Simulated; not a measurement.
# rock-salt ScAs (0 0 1) on zinc-blende GaP (0 0 1) (film strained to the substrate, started from cuts of the bulks and a machine-learned relaxation)

A periodic stack without vacuum, rock-salt ScAs (0 0 1) on zinc-blende GaP (0 0 1) (film strained to the substrate, started from cuts of the bulks and a machine-learned relaxation): substrate slab Ga5P6, film As4Sc4, surface cells [[1, 0], [1, 1]] and [[1, 0], [1, 1]], film strained by +0.4 and +0.4 %, outermost planes P/P and AsSc/AsSc as cut, which need not be the usual terminations and can put a slab off its formula.

The start was prepared with a machine-learned potential, and the result is one local minimum, with the in-plane cell held and forces under 0.04 eV/Å; the film can end far from its bulk form.

Values marked by level come from PBE (plane waves to 420 eV, PAW); r2SCAN (plane waves to 500 eV, PAW). Geometries and values that name no level are of the first. Scalar-relativistic, without spin–orbit coupling; the runs are not spin-polarised; PBE gaps are too small against experiment. Its k-point mesh 8×8×1, Fermi–Dirac width 0.05 eV.

| Property | Value |
|---|---|
| interface area | 15.2 Å² |
| period | 26.64 Å |
| gaps between the outermost planes at the two interfaces | 2.64 and 1.97 Å |
| P–Sc contacts across the interfaces within 1.22 times the sum of covalent radii | 3, mean 2.79 Å |
| Ga–Sc contacts across the interfaces within 1.22 times the sum of covalent radii | 1, mean 3.55 Å |
| As–P contacts across the interfaces within 1.22 times the sum of covalent radii | 1, mean 2.34 Å |
| hole barrier (PBE, at the middle of a substrate layer that carries a field) | 0.47 eV |
| electron barrier (PBE, at the middle of a substrate layer that carries a field) | 1.11 eV |
| hole barrier (r2SCAN on the PBE geometry, at the middle of a substrate layer that carries a field) | 0.57 eV |
| electron barrier (r2SCAN on the PBE geometry, at the middle of a substrate layer that carries a field) | 1.32 eV |
| slope of the mean potential energy in the substrate | +10.1 MV/cm × e |

```
Ga5Sc4As4P6
1.0
    3.89511     0.00003     0.01557
   -0.00004     3.89422     0.00350
    1.40596     1.97046    26.64808
Ga P As Sc
5 6 4 4
Direct
  0.01273   0.90336   0.19410
  0.56014   0.45638   0.09047
  0.93372   0.79748   0.40085
  0.47346   0.35033   0.29750
  0.39299   0.24413   0.50516
  0.03859   0.43027   0.14149
  0.47533   0.98303   0.03832
  0.95377   0.32435   0.34825
  0.49324   0.87721   0.24492
  0.87374   0.21973   0.55482
  0.41399   0.77152   0.45162
  0.80555   0.12284   0.75867
  0.34064   0.67573   0.65475
  0.81886   0.01593   0.96332
  0.27047   0.56943   0.86304
  0.30816   0.62404   0.75641
  0.84125   0.17640   0.65389
  0.31146   0.51573   0.96436
  0.76856   0.07210   0.85810
```
